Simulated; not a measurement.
Consider a 32-atom cell of Cd(S,Se) started in the wurtzite structure, site fractions S 0.500, Se 0.500, short-range order -0.33 among the nearest mixed sites (0 is random, a negative value favours unlike neighbours), space group Pmc2_1 at the end, an ordered arrangement that its symmetry holds. Its start:

```xyz
32
Lattice="8.6001 0.0004 0.0000 -4.2997 7.4481 0.0000 0.0000 0.0000 14.0293" Properties=species:S:1:pos:R:3 pbc="T T T"
Cd    -0.0726     2.5248    -0.0534
Cd    -0.0726     2.5248     6.9612
Cd    -2.0755     6.1640     0.0678
Cd    -2.0755     6.1640     7.0824
Cd     4.3744     2.4401     0.0678
Cd     4.3744     2.4401     7.0824
Cd     2.0776     6.2490    -0.0534
Cd     2.0776     6.2490     6.9612
Cd     2.2228     1.1995     3.4539
Cd     2.2228     1.1995    10.4686
Cd    -0.0740     5.0084     3.5751
Cd    -0.0740     5.0084    10.5897
Cd     6.3759     1.2846     3.5751
Cd     6.3759     1.2846    10.5897
Cd     4.3730     4.9238     3.4539
Cd     4.3730     4.9238    10.4686
Se    -0.0039     2.4851     2.6300
Se    -0.0039     2.4851     9.6447
S     -2.1483     6.2060     2.6307
S     -2.1483     6.2060     9.6453
S      4.3016     2.4822     2.6307
S      4.3016     2.4822     9.6453
Se     2.1463     6.2094     2.6300
Se     2.1463     6.2094     9.6447
Se     2.1541     1.2392     6.1374
Se     2.1541     1.2392    13.1520
S     -0.0012     4.9664     6.1380
S     -0.0012     4.9664    13.1526
S      6.4487     1.2425     6.1380
S      6.4487     1.2425    13.1526
Se     4.3043     4.9634     6.1374
Se     4.3043     4.9634    13.1520
```

The mixing enthalpy is taken against the end members in the wurtzite type, relaxed in the same cell and mesh.

Computed with PBE (plane waves to 420 eV, PAW). Scalar-relativistic, without spin–orbit coupling; PBE gaps are too small against experiment. Its k-point mesh 4×4×2, Fermi–Dirac width 0.01 eV.

```
end member  weight  volume per atom (Å³)  PBE gap (eV)
----------  ------  --------------------  ------------
CdS          0.500                 25.98          1.12
CdSe         0.500                 29.76          0.54
```

Q: Predict the alloy's volume, bond lengths, mixing enthalpy and gap.

A: The volume per atom comes out as 27.84 Å³. The Cd–S bonds comes out as 2.576 Å on average, from 2.570 to 2.581 (32) and the Cd–Se bonds is 2.675 Å on average, from 2.669 to 2.681 (32). The mixing enthalpy per site of the mixed sublattice comes out as 8 meV and the departure of the mean lattice parameter from Vegard's line comes out as under 0.15 %, inside the noise of the relaxations. The PBE gap over the mesh and listed points off it is 0.77 eV and the gap bowing from this cell (PBE) is 0.2 eV.
